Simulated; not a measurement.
Start from MgS in the rock salt structure (space group Fm-3m, No. 225; a = 5.155 Å). Axes: x, y, z lie along the cube axes.

The change: uniaxial stress, 3 GPa tension along z, with the cell and atoms free to relax against it.

Levels (PAW): PBE-D3(BJ) (420 eV, no spin-orbit coupling); r2SCAN (500 eV, no spin-orbit coupling).

The geometry is relaxed with PBE-D3(BJ).

| Property | Result |
|---|---|
| PBE-D3(BJ) smallest direct gap | 3.76 eV |
| PBE-D3(BJ) band gap | 2.70 eV |
| PBE-D3(BJ) hole mass | 0.24 mₑ along z, 0.97 mₑ across (at Γ) |

Q: What does r2SCAN give at this geometry for the smallest direct gap, band gap and hole mass?

A: The smallest direct gap grows by 0.92 eV, from 3.76 eV to 4.68 eV; the band gap increases by 0.67 eV to 3.37 eV; the hole mass changes from 0.24 mₑ along z, 0.97 mₑ across (at Γ) to 0.27 mₑ along z, 0.95 mₑ across (at Γ).

Single points use the geometry relaxed with PBE-D3(BJ). Load acts through the strain it causes; cell and atoms are relaxed under it. Masses are band curvatures over ±0.01 Å⁻¹ around the edge. Beyond what the load breaks, stability against distortions was not tested. The base started in Pnma and relaxed to Fm-3m at this level.
